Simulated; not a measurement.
Base system: CdGeAs$_{2}$ in the chalcopyrite structure (space group I-42d, No. 122; a = 5.8735 Å, c = 11.2264 Å). Axes: x, y, z lie along a, b, c of the conventional cell.

Method: DFT with LDA, PAW potentials and a 420 eV plane-wave cutoff, no spin-orbit coupling.

Now apply this change: a pure shear with ε_xz = ε_zx = 0.0160, atoms relaxed at fixed cell.

Problem. Predict the stress tensor and what it implies for the stiffness.

Solution. Stress of the strained cell less that of the base (GPa, compression positive):
```
   0.01    0.00   -1.34
   0.00    0.00    0.00
  -1.34    0.00    0.02
```

Then −Δσ/γ with γ = 2ε = 0.0320 gives secant stiffness values (nonlinear terms included at this strain): C55 ≈ 42 GPa.

Whether these cells are dynamically stable was not tested.
